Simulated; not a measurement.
# Effect of 2 layers on MoS2

Start from MoS₂ in the 3R-MoS2 type structure (space group R3m, No. 160; a = 3.1156 Å, c = 17.3564 Å (hexagonal axes); layered, stacked along the Cartesian z axis).

One thing is altered: a free-standing slab of 2 layers (6 atoms, 3 a layer) is cut normal to the stacking axis, with 15 Å of vacuum and the in-plane cell relaxed.

Computed with PBEsol-D3(BJ) (plane waves to 420 eV, PAW, scalar-relativistic without spin-orbit coupling). k-mesh 12×12×1 (Γ-centred); smearing 0.05 eV (Fermi–Dirac), for the changed cell.

```tsv
quantity	base	changed	shift
layer's space group (with vacuum)	–	P3m1 (No. 156)	–
shortest interatomic distance	2.380 Å	2.381 Å	+0.001 Å
band gap	0.50 eV	0.98 eV	+0.48 eV
gap character	–	indirect, Γ → K–Γ (44 % along)	–
smallest direct gap	1.87 eV	1.78 eV	-0.095 eV
valence-band top at Γ (three highest levels, from the VBM)	–	0.00, -1.09, -1.97 eV	–
excess energy per area of both faces (slab less bulk energy over the cell's area: twice a surface energy)	–	0.88 J/m²	–
thickness between the outermost nuclei	–	8.94 Å	–
in-plane lattice parameter a	3.116 Å	3.116 Å	0.000 Å
```

Cost of the whole job for the changed cell (relaxation, final SCF and bands): very roughly 100 core-seconds.

The excess energy carries the mismatch between the slab's and the bulk's meshes. Whether these cells are dynamically stable was not tested. Labels are those of the standard path for the cell's own space group.

The program is a first-principles code.
